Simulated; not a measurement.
Worked example: relaxation of the atoms of W2C (P1, 3 atoms in the cell) in the unnamed code.

Level of theory: revPBE, default PAW files made with PBE (plane waves; the unnamed code).

The change in words: atoms moved at random; relax: default → atoms; relax.f_tol: default → 0.005 eV/Å. Reference geometry:
```yaml
crystal:
  lattice:
    - [3.06237, 0.00000, 0.00000]
    - [-1.53119, 2.65209, 0.00000]
    - [0.00000, 0.00000, 4.66673]
  atoms:
    - { symbol: W, position: [0.33333, 0.66667, 0.74633] }
    - { symbol: W, position: [0.66667, 0.33333, 0.25367] }
    - { symbol: C, position: [0.00000, 0.00000, 0.00000] }
```

Reference input (self-consistent single point, DFT, revPBE, plane waves, default PAW files made with PBE): basis.ecutwfc = 420 eV; kpoints.mp_grid.grid = 16 16 9; hamiltonian.xc = revpbe; hamiltonian.pseudopotentials = {kind: paw} (the program's default PAW files); scf.occupations.method = gaussian; scf.occupations.width = 0.272 eV. This run's input differs from it in these lines:

Unnamed-code input:
```diff
@@ -6,5 +6,5 @@
   atoms:
-    - { symbol: W, position_ang: [-0.000001, 1.768064, 3.482924] }
-    - { symbol: W, position_ang: [1.531189, 0.884030, 1.183810] }
-    - { symbol: C, position_ang: [0.000000, 0.000000, 0.000000] }
+    - { symbol: W, position_ang: [0.027592, 1.766024, 3.485761] }
+    - { symbol: W, position_ang: [1.501778, 0.888247, 1.189247] }
+    - { symbol: C, position_ang: [0.001818, -0.002177, -0.008274] }
 basis:
@@ -18,2 +18,4 @@
   occupations: { method: gaussian, width: 0.272 eV }
+relax:
+  f_tol: 0.005
 output:
```

Output (repeated stretches shortened):

```
   [... SCF lines of the steps left out ...]
relax step   1: F+E_penalty+E_count = -21039.49925974 eV  Δ(F+E_penalty+E_count) = +0.000e0 eV  max|allowed force component| = 3.089e-1 eV/Å  Δτ_max = 0.0000 Å  (6 SCF iters, dr2 threshold 6.25e-7 eV, accepted)
relax step   2: F+E_penalty+E_count = -21039.50770609 eV  Δ(F+E_penalty+E_count) = -8.446e-3 eV  max|allowed force component| = 1.100e-1 eV/Å  Δτ_max = 0.0188 Å  (6 SCF iters, dr2 threshold 5.97e-6 eV, accepted)
relax step   3: F+E_penalty+E_count = -21039.50914463 eV  Δ(F+E_penalty+E_count) = -1.439e-3 eV  max|allowed force component| = 9.655e-3 eV/Å  Δτ_max = 0.0113 Å  (6 SCF iters, dr2 threshold 7.56e-7 eV, accepted)
relax step   4: F+E_penalty+E_count = -21039.50914767 eV  Δ(F+E_penalty+E_count) = -3.044e-6 eV  max|allowed force component| = 8.216e-4 eV/Å  Δτ_max = 0.0004 Å  (6 SCF iters, accepted)
Free energy (F): -21039.509148 eV
Internal energy: -21039.454996 eV  (E = F + TS)
E sigma→0 (E₀):  -21039.482072 eV
Entropy (-TS):   -0.054152 eV (-18.051 meV/atom)
Fermi energy:    21.577080 eV
--- Forces (eV/Å), atoms counted from 1 ---
  atom   1  W     -0.00002437    -0.00000559     0.00082161
  atom   2  W      0.00003133     0.00001181    -0.00080218
  atom   3  C     -0.00000690    -0.00000629    -0.00001943
--- Stress (GPa, compression-positive) ---
        2.951597       0.000036       0.000161
        0.000036       2.951626       0.000044
        0.000161       0.000044       4.070488
  P = ⅓ Tr σ = 3.3246 GPa (33.246 kbar)
  The stress holds the Pulay correction. Without it, at fixed plane waves, as pw.x and ABINIT print it: P = 3.1264 GPa
--- Relaxed structure (4 steps of the walk, 4 accepted, 0 SCFs on fresh bases) ---
  F+E_penalty+E_count = -21039.50914767 eV   max|allowed force component| = 8.216e-4 eV/Å
  atoms:
    - { symbol: W, position: [0.3333343509238203, 0.6666669549573705, 0.7458252995744933] }
    - { symbol: W, position: [0.6666655120424351, 0.333332951030288, 0.25417453195736134] }
    - { symbol: C, position: [1.3703374505064657e-7, 9.401234152901338e-8, 1.6846814536065127e-7] }
```

The run converged.  The full log also holds: “iter 5 did not close the SCF: its close was put off for the readings that it lacked (scf_convergence_deferred on its scf_iter line)”. The full log also holds: “iter 5 did not close the SCF: its close was put off for the readings that it lacked (scf_convergence_deferred on its scf_iter line)”.

Summary of the result:
- Free energy E − TS (on the zero of these files): -21039.5091 eV
- Fermi level (on the code's own zero): 21.58 eV
- Pressure: 3.32 GPa
- Relaxation steps: 4

The starting cell comes from a database of computed structures (which also holds hypothetical and non-ambient phases and stackings), without a prior relaxation at this level. Its lattice was rescaled by a random factor within 2.5 % of one. For this run, on top of that: atoms moved at random. Spin polarisation is off. The unnamed code's pressure includes its estimate of the finite-basis (Pulay) stress.

Cost on one core of a shared machine: roughly 4 min.
